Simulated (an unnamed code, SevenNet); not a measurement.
For MgCl2 (R-3m, No. 166), the machine-learned potential SevenNet-0 (trained on PBE and PBE+U data) gives:

```
Item                   Value
------------------  --------
lattice constant a   3.683 Å
c axis length       21.970 Å
```

Task: What does r²SCAN+rVV10 in the unnamed code (plane waves, PAW) give for the same quantities?

Result: 
- lattice constant a: 3.625 Å (drops by 1.6 %)
- lattice parameter c: 17.517 Å (drops by 20 %)

Changes are worked out from the printed values.

Unless a cell is named, each level is at its own relaxed cell (SevenNet-0 28.67, r²SCAN+rVV10 22.15 Å³/atom).

Caveats: the longer c axis is almost all a wider van der Waals gap between nearly unchanged MgCl2 layers, which have drifted apart to just beyond the potential's cutoff radius and no longer interact, so this c is where the relaxation stopped and not a predicted equilibrium spacing (SevenNet-0); the cell moved over 20 % in volume from its start (SevenNet-0); the relaxation could not lower the start's symmetry, so the cell can be a saddle point above a distorted one (SevenNet-0). The unnamed code's density-functional and Hartree–Fock values are scalar-relativistic unless marked +SOC, with PAW data made under PBE.

The unnamed code is a program for electronic structure.
